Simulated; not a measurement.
Defect migration in MgS (Fm-3m): S vacancy, charge state +2. The step: one S atom jumps into the vacancy from a nearby S site; the atom moves 3.51 Å along (0.00, 0.47, 0.47) of the unit cell; the moving atom starts with neighbours 2 Mg at 2.57, 2 Mg at 2.62, 2 Mg at 2.68 Å and ends with 2 Mg at 2.57, 2 Mg at 2.62, 2 Mg at 2.68 Å. DFT values are from the program (plane-wave PAW, 420 eV unless said) in a cell of 64 host sites, spin-restricted, static, with no finite-size correction. The charge state is imposed; whether it is stable for some Fermi level was not computed. Forms of the defect that were not tried may lie lower. For the PBE band: the saddle point's order was not checked, and it lies on a symmetry element of the cell, where a band can be held.

```json
[
 {"Level": "CHGNet universal potential (has no charge state), its own band", "Forward barrier (eV)": "1.38", "Cost of the band or of the saddle's single point": "-"},
 {"Level": "PBE, the Γ point alone, band relaxed", "Forward barrier (eV)": "1.55", "Cost of the band or of the saddle's single point": "roughly 7 core-minutes"},
 {"Level": "PBE, a 2×2×2 k-point mesh shifted by half a step, same geometries", "Forward barrier (eV)": "1.77", "Cost of the band or of the saddle's single point": "roughly 2.8 core-minutes"},
 {"Level": "r2SCAN at 500 eV, the Γ point alone, same geometries", "Forward barrier (eV)": "…", "Cost of the band or of the saddle's single point": "about 60 core-seconds (a rough figure)"}
]
```

**Question.** What belongs in the gaps?

**Answer.** 
- r2SCAN at 500 eV, the Γ point alone, same geometries, Forward barrier (eV): 1.70

The program is an electronic-structure code.
